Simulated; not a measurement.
# (ZnS)2/(ZnSe)8 wurtzite (10-10) superlattice on ZnS (ZnS and ZnSe held in this type, which need not be the stable form)

A (10-10) superlattice of 2 layers of ZnS and 8 of ZnSe (both in the wurtzite type), in-plane lattice that of ZnS; the cell holds Zn20S4Se16 (ZnS and ZnSe held in this type, which need not be the stable form).

The numbers are results of PBE (plane waves to 420 eV, PAW), not measurements. Spin–orbit coupling is left out; PBE gaps are too small against experiment. Its k-point mesh 6×4×1, Fermi–Dirac width 0.01 eV.

```
Quantity                                                                                          Result
-----------------------------------------------------------------------  -------------------------------
period                                                                                           35.93 Å
in-plane lattice vector                                                                          3.845 Å
strain of bulk ZnSe held on this lattice, in plane and along the normal  -5.01 and -5.13 %, then +4.42 %
PBE gap of the superlattice over the mesh and listed points off it                               1.28 eV
```

```
CELL_PARAMETERS angstrom
      3.84516     0.00000     0.00000
      0.00000     6.30568     0.00000
      0.00000     0.00000    35.92724
ATOMIC_POSITIONS crystal
  Zn 0.00000 0.00987 0.00209
  S  0.00000 0.38175 0.99918
  Zn 0.50000 0.50790 0.03016
  S  0.50000 0.88186 0.03255
  Zn 0.50000 0.00790 0.09441
  S  0.50000 0.38186 0.09203
  Zn 0.00000 0.50987 0.12249
  S  0.00000 0.88175 0.12540
  Zn 0.00000 0.99136 0.18811
  Se 0.00000 0.37728 0.18705
  Zn 0.50000 0.49473 0.22298
  Se 0.50000 0.87856 0.22501
  Zn 0.50000 0.99430 0.29083
  Se 0.50000 0.37781 0.28834
  Zn 0.00000 0.49494 0.32436
  Se 0.00000 0.87826 0.32722
  Zn 0.00000 0.99455 0.39295
  Se 0.00000 0.37796 0.38987
  Zn 0.50000 0.49488 0.42599
  Se 0.50000 0.87818 0.42925
  Zn 0.50000 0.99472 0.49493
  Se 0.50000 0.37807 0.49159
  Zn 0.00000 0.49485 0.52777
  Se 0.00000 0.87815 0.53116
  Zn 0.00000 0.99485 0.59681
  Se 0.00000 0.37815 0.59341
  Zn 0.50000 0.49472 0.62965
  Se 0.50000 0.87807 0.63299
  Zn 0.50000 0.99488 0.69859
  Se 0.50000 0.37818 0.69533
  Zn 0.00000 0.49455 0.73162
  Se 0.00000 0.87796 0.73471
  Zn 0.00000 0.99494 0.80022
  Se 0.00000 0.37826 0.79736
  Zn 0.50000 0.49430 0.83375
  Se 0.50000 0.87781 0.83623
  Zn 0.50000 0.99473 0.90159
  Se 0.50000 0.37856 0.89957
  Zn 0.00000 0.49136 0.93646
  Se 0.00000 0.87728 0.93753
```
